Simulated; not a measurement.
# CaVO3, element substitutions

Start from CaVO$_{3}$ in the cubic perovskite structure (space group Pm-3m, No. 221; a = 3.7537 Å; a cell from a computed database, its experimental status unchecked).

Each row replaces one element on all its sites; cell and atoms are relaxed.

The values are results of PBEsol, PAW, 420 eV (without spin-orbit coupling), not measurements.

```tsv
change	density	shortest interatomic distance
base	4.36 g/cm³	1.877 Å
V → Sb	4.92 g/cm³	2.069 Å
O → Te	5.41 g/cm³	2.629 Å
Ca → Be	3.61 g/cm³	1.838 Å
```

Other magnetic orders, which the real material may have, were not ruled out. No phonon test of stability was made. As relaxed here, CaSbO3, CaVTe3 and BeVO3 are hypothetical phases, not in the database extracts checked. Starting moments died away, wholly or in part, for the base and Ca → Be; another magnetic solution may exist. No Hubbard U is applied, and correlation can decide whether such a compound is a metal. Spin-polarised in the final run: CaVTe3; the other runs are not. An odd electron count without spin: CaSbO3, CaVO3 and BeVO3. Many cubic perovskites are stable only at high temperature; tilts and polar distortions were not tested.
